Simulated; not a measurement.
System: spinel CdAl2O4. Method: PBE-D3(BJ) (plane waves, PAW).

Input file:

Input:
```yaml
crystal:
  lattice:
    - [0.0, 4.232780661, 4.232780661]
    - [4.232780661, 0.0, 4.232780661]
    - [4.232780661, 4.232780661, 0.0]
  atoms:
    - { symbol: Al, position: [0.625, 0.125, 0.625] }
    - { symbol: Al, position: [0.125, 0.625, 0.625] }
    - { symbol: Al, position: [0.625, 0.625, 0.125] }
    - { symbol: Al, position: [0.625, 0.625, 0.625] }
    - { symbol: Cd, position: [0.0, 0.0, 0.0] }
    - { symbol: Cd, position: [0.25, 0.25, 0.25] }
    - { symbol: O, position: [0.3950483259, 0.8148550224, 0.3950483259] }
    - { symbol: O, position: [0.4351449776, 0.8549516741, 0.8549516741] }
    - { symbol: O, position: [0.3950483259, 0.3950483259, 0.8148550224] }
    - { symbol: O, position: [0.8549516741, 0.4351449776, 0.8549516741] }
    - { symbol: O, position: [0.3950483259, 0.3950483259, 0.3950483259] }
    - { symbol: O, position: [0.8549516741, 0.8549516741, 0.8549516741] }
    - { symbol: O, position: [0.8148550224, 0.3950483259, 0.3950483259] }
    - { symbol: O, position: [0.8549516741, 0.8549516741, 0.4351449776] }
basis:
  ecutwfc: 520
  ecutrho_ratio: 4
  xc_grid: 2
kpoints:
  mp_grid: { grid: [8, 8, 8] }
hamiltonian:
  xc: pbe
  dispersion: d3bj
  pseudopotentials: { kind: paw }
scf:
  occupations: { method: fermi_dirac, width: 0.01 }
output:
  forces: true
  stress: true
  eigenvalues: true
relax:
  f_tol: 0.004
  escape_saddle: false
  max_steps: 80
```

Output (set-up and result lines):

```
WARN output.stress: scf.convergence.dr2_threshold = 1.6e-8 eV (the default of a walk held to its f_tol) is looser than the 1.4e-9 eV advised for a printed …
Relaxation: its limit of steps is 80 (relax.max_steps)
Crystal: 14 atoms, lattice volume = 151.673 Å³
Basis set: ecut = 520 eV, 4015 PW (Γ), exchange–correlation on 90×90×90 points (8 copies of the dense FFT grid, shifted against one another)
Bands: 64, of which v1, the nominal top of the filled ones, is band 50 counted from 1 (49 counted from 0)
Symmetry: 48 space group operations
Space group: Fd-3m (ITA 227), of the structure as read, at distance tolerance 5.3e-5 Å
k-points: 29 of 512
Functional: x = pbe(κ = 0.804, μ = 0.2195149727645171), c = pbe(β = 0.06672455060314922)
SCF iter   1: F=—  HF=-23215.657558 eV  |F-HF|=—  |Δ(HF+E_count)|=         —  Δρ=1.66e-3  dr2=1.10e-3
SCF iter   2: F=—  HF=-23215.657937 eV  |F-HF|=—  |Δ(HF+E_count)|=   3.79e-4  Δρ=7.71e-4  dr2=2.62e-4
  ...
SCF 1 converged in 6 iterations: F = -23215.658262 eV  dr2 = 1.11e-8
Crystal: 14 atoms, lattice volume = 151.673 Å³
Initial density: handed on by an earlier stage of this run
  ...
SCF iter   3: F=-23215.658695 eV  HF=-23215.658695 eV  |F-HF|=5.60e-9  |Δ(HF+E_count)|=   3.97e-9  Δρ=3.39e-6  dr2=1.24e-8
SCF 3 converged in 3 iterations: F = -23215.658695 eV  dr2 = 1.24e-8
relax step   3: F+E_penalty+E_count = -23215.65869507 eV  Δ(F+E_penalty+E_count) = -1.139e-5 eV  max|allowed force component| = 1.428e-5 eV/Å  Δτ_max = 0.0003 Å  (3 SCF iters, accepted)
SCF converged after 3 iterations
Free energy (F): -23215.658695 eV
Internal energy: -23215.658695 eV  (E = F + TS)
E sigma→0 (E₀):  -23215.658695 eV
Fermi energy:    9.587022 eV
--- Forces (eV/Å), atoms counted from 1 ---
  atom   1  Al    -0.00000000     0.00000000    -0.00000000
  atom   2  Al    -0.00000000     0.00000000     0.00000000
  atom   3  Al    -0.00000000     0.00000000     0.00000000
  atom   4  Al     0.00000000     0.00000000    -0.00000000
  atom   5  Cd    -0.00000000    -0.00000000     0.00000000
  atom   6  Cd    -0.00000000     0.00000000    -0.00000000
  atom   7  O     -0.00001428     0.00001428    -0.00001428
  atom   8  O     -0.00001428     0.00001428     0.00001428
  atom   9  O     -0.00001428    -0.00001428     0.00001428
  atom  10  O      0.00001428    -0.00001428     0.00001428
  atom  11  O      0.00001428     0.00001428     0.00001428
  atom  12  O     -0.00001428    -0.00001428    -0.00001428
  atom  13  O      0.00001428    -0.00001428    -0.00001428
  atom  14  O      0.00001428     0.00001428    -0.00001428
--- Stress (GPa, compression-positive) ---
       -3.439375       0.000000      -0.000000
        0.000000      -3.439375       0.000000
       -0.000000      -0.000000      -3.439375
  P = ⅓ Tr σ = -3.4394 GPa (-34.394 kbar)
```

The cell is one volume of an energy–volume scan, off the minimum.

The result took about 30 core-seconds (a rough figure).

The program is a code for electronic structure.
